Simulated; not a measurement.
We consider MgO₂H₂ (P-3m1, No. 164), described by PBEsol (plane waves, PAW).

Numerical settings: plane-wave cutoff 520 eV, 12×12×8 k mesh (along the axes of the cell as run), Fermi–Dirac smearing 0.01 eV, scalar-relativistic PAW data made under PBE.

Response to compression and expansion:

Shape and atoms are relaxed at each volume.

| V (Å³/atom) | P (GPa) | direct gap at Γ (eV) | c (Å) | a (Å) |
|---|---|---|---|---|
| 7.560 | 2.40 | 4.605 | 4.475 | 3.123 |
| 7.717 | 1.08 | 4.487 | 4.525 | 3.138 |
| 7.875 | 0.00 | 4.374 | 4.580 | 3.151 |
| 8.032 | -0.91 | 4.265 | 4.637 | 3.162 |
| 8.190 | -1.63 | 4.160 | 4.699 | 3.172 |

A straight line through the gaps at Γ against ln V gives a volume deformation potential dE_g(Γ)/d ln V of -5.6 eV: the gap at Γ widens under compression.

Note: the bulk modulus comes from volumes at which shape and atoms were relaxed.
